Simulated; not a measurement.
**Effective masses and thermopower of Si under load (space group P6_3/mmc)**

Input:

```xyz
4
Lattice="3.8011 0.0000 0.0000 -1.9005 3.2918 0.0000 0.0000 0.0000 6.2865" Properties=species:S:1:pos:R:3 pbc="T T T"
Si     0.0000     2.1946     0.0035
Si     1.9005     1.0973     3.1468
Si     0.0000     2.1946     2.3539
Si     1.9005     1.0973     5.4972
```

These are r2SCAN with spin-orbit coupling, rigid bands (plane waves, PAW) values and carry that method's errors. Condition of this run: hydrostatic pressure of 1.8 GPa (compression positive) (the target of the relaxation). How the cell was made: cell and atoms relaxed with PBEsol, then loaded as said.

The band gap is 0.54 eV and the electron conductivity mass (300 K, dilute) is 0.199 (x), 0.199 (y), 1.10 (z) mₑ. The hole conductivity mass (300 K, dilute) comes out as 0.38 (x), 0.38 (y), 0.55 (z) mₑ and the effective density of states N_c (300 K) is 2.7e19 cm⁻³. The effective density of states N_v (300 K) is 8.0e18 cm⁻³ and the density-of-states mass, electrons is 1.06 mₑ. The density-of-states mass, holes is 0.47 mₑ and the Seebeck coefficient, n-type 1e19 cm⁻³, 300 K comes out as -303 μV/K. The Seebeck coefficient, p-type 1e19 cm⁻³, 300 K is 237 μV/K. The best p-type power factor at 300 K for τ = 10 fs (best axis; densities from 1e16 to 1e21 cm⁻³ tried, whether or not they can be reached) is 5.7 μW/(cm·K²) at 3e19 cm⁻³.

Rigid bands; masses and Seebeck coefficients take one relaxation time τ for all states and one kind of carrier; polarons and phonon drag are left out. Geometry: cell and atoms relaxed with PBEsol.

Si under load (space group P6_3/mmc) is not the form stable at room temperature and pressure; it is a metastable, high-pressure, high- or low-temperature or hypothetical form.
